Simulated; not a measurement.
Subject: the energy of the free Sn4 sheet (cell A) over Sn (white tin, I4₁/amd). Reaction: 4 Sn (white tin) → cell A. A negative value means that the right-hand side lies lower. The value is per atom of the right-hand side.

Cell A: a sheet of composition Sn4 built on Sn (white tin, I4₁/amd) (100), with 4 atoms that relaxed 0.43 Å away from that crystal's sites, rectangular cell of 5.95 × 3.22 Å (19.1 Å²), symmetry Pmna (very nearly Pmma), 2.7 Å thick under 16 Å of vacuum, in-plane vectors held at the crystal's; planes from bottom to top: Sn2 × 2; spin state with PBE: run without spin, k-point mesh 8×14×1.
```xyz
4
Lattice="5.9477 0.0000 0.0000 0.0000 3.2156 0.0000 0.0000 0.0000 18.9738" Properties=species:S:1:pos:R:3 pbc="T T T"
Sn     0.0000     1.2040     8.1456
Sn     0.0000    -0.4001    10.8283
Sn     2.9738     2.8118    10.8283
Sn     2.9738     1.2077     8.1456
```

Reference: Sn (white tin, I4₁/amd), 2 atoms in the cell, a perfect crystal on lattice vectors that match the other cells', k-point mesh 8×14×16 on the run's own vectors.

Computed with an electronic-structure code (plane waves, PAW), the program's default PAW set, cutoff 420 eV, 500 eV for r2SCAN. The structures are at rest with PBE, within the held lattices; other levels are single points on them. Neutral cells; Fermi-Dirac smearing of at most 0.10 eV in the solids, energies taken to zero width. The lattices are those relaxed with PBE or held as stated, so at other levels the solids can be strained, which adds to the spread. A dispersion term (D3(BJ), or D4 for r2SCAN) was computed beside these levels and is taken off wherever the name lacks it. Nuclei at rest; no vibrational terms. Spin-orbit coupling is left out. Cell A has symmetry Pmna and got no random move, so less symmetric positions, which may lie lower, weren't tried.

**Question.** Predict the value from PBE.

**Answer.** 184 meV/atom, for 4 Sn (white tin) → cell A.

**Question.** How does the value move with the functional?

**Answer.** 
```csv
Functional,value (meV/atom),less PBE
r2SCAN,204,20
```

The levels span 20 meV/atom, from PBE (184) to r2SCAN (204).

The program is a first-principles code.
